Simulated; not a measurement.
Computed paths: Si-vacancy pair in fcc Cu, neutral cell

Defect: Si-vacancy pair (Si on one host Cu site, one Cu site vacant) in fcc Cu, neutral cell. These are PBE, PAW (plane waves to 420 eV) values and carry that method's errors.

Settings: 32 host sites, the relaxed PBE lattice, a 3×3×3 k-point mesh shifted by half a step, smearing 0.10 eV, spin-restricted, no image-charge correction. The cell is a cube of only 7.26 Å, so a vacancy 3.63 Å or more from the Si atom is equally close to at least one periodic image of it. The site energies and the barriers between such sites therefore aren't those of an isolated pair, and the small gap between the two lowest sites may not hold in a larger cell. Energies are static. Forms of the defect that were not tried may lie lower. The order of the sites in energy changes with the mesh.

Barriers: single points on a 5×5×5 k-point mesh shifted by half a step at the bands' geometries.

```csv
Route,Start site over the lowest site run (eV),Hop (Å),Forward barrier (eV),Backward barrier (eV),Neighbours at the start,Neighbours at the saddle,Saddle order,"Forward, on the band's own sampling (eV)"
one Cu atom jumps into the vacancy from a nearby Cu site (Si-vacancy distance between ideal sites 2.57 Å throughout),0.02,2.45,0.63,0.63,"Cu at 2.51, Cu at 2.53, 2 Cu at 2.54, 2 Cu at 2.58, 2 Cu at 2.59, Cu at 2.60, Cu at 2.62; Si at 2.52 Å","2 Cu at 2.37, Cu at 2.40, 2 Cu at 2.74, 2 Cu at 2.85; Si at 2.32 Å","not checked, on a symmetry element",0.63
one Cu atom jumps into the vacancy from a nearby Cu site (Si-vacancy distance between ideal sites 3.63 → 4.45 Å),0.00,2.50,0.79,0.62,"4 Cu at 2.54, 2 Cu at 2.57, 4 Cu at 2.58, Cu at 2.60 Å","4 Cu at 2.38, 2 Cu at 2.76, Cu at 2.80, Cu at 2.81 Å","not checked, on a symmetry element",0.77
one Cu atom jumps into the vacancy from a nearby Cu site (Si-vacancy distance between ideal sites 2.57 → 5.13 Å),0.02,2.53,0.79,0.63,"4 Cu at 2.54, 6 Cu at 2.57, Cu at 2.61 Å","4 Cu at 2.37, 2 Cu at 2.78, 2 Cu at 2.80 Å","not checked, on a symmetry element",0.78
one Cu atom jumps into the vacancy from a nearby Cu site (Si-vacancy distance between ideal sites 2.57 → 4.45 Å),0.02,2.52,0.81,0.65,"4 Cu at 2.54, 6 Cu at 2.57, Cu at 2.60 Å","2 Cu at 2.37, 2 Cu at 2.38, Cu at 2.74, Cu at 2.77, Cu at 2.79, Cu at 2.86 Å",not checked,0.81
```

Paths come from climbing-image nudged elastic band runs. Of the routes that converged and passed our checks, the lowest saddle point lies 0.65 eV above the lowest of the sites run (one Cu atom jumps into the vacancy from a nearby Cu site (Si-vacancy distance between ideal sites 2.57 Å throughout)); other sites, such as split forms, and other routes, such as the jump of the Si atom itself into the vacancy, which isn't listed here, may lie lower. A band can be held on a symmetry element, so unchecked saddle points there may be too high.
